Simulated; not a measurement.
```xyz
6
Lattice="3.2660 0.0000 0.0000 -1.6330 2.8284 0.0000 0.0000 0.0000 25.9560" Properties=species:S:1:pos:R:3 pbc="T T T"
O      1.6330     0.9428     9.9965
Zr     0.0000     0.0000    10.9669
O      0.0000     1.8856    11.9113
O      0.0000     0.0000    14.0443
Zr     0.0000     1.8856    14.9887
O      1.6330     0.9428    15.9591
```

Method: PBE+D3(BJ) (plane waves to 420 eV, PAW). Scalar-relativistic, without spin–orbit coupling; PBE gaps are too small against experiment. Its k-point mesh 12×12×1, Fermi–Dirac width 0.01 eV. A dipole correction is on.

### Question
Name the layers and their stacking, and give its binding and gap.

### Answer
2 layers of ZrO2-1T, started at parallel, shifted by (1/3,2/3) (facing atoms over hollows or bridges).
* **step of the vacuum level across the stack (top less bottom)**: 0.00 eV
* **interaction energy of the frozen layers**: -32.8 meV/Å²
* **bonding between the layers**: van der Waals; without the D3 term the layers don't bind at this geometry
* **interaction energy without the D3 term at this geometry**: +1.3 meV/Å²
* **PBE gap over the mesh and listed points off it**: 4.20 eV, indirect (lowest direct gap 4.45 eV)
* **valence and conduction edges under the vacuum level of the lower face**: 7.76 and 3.56 eV
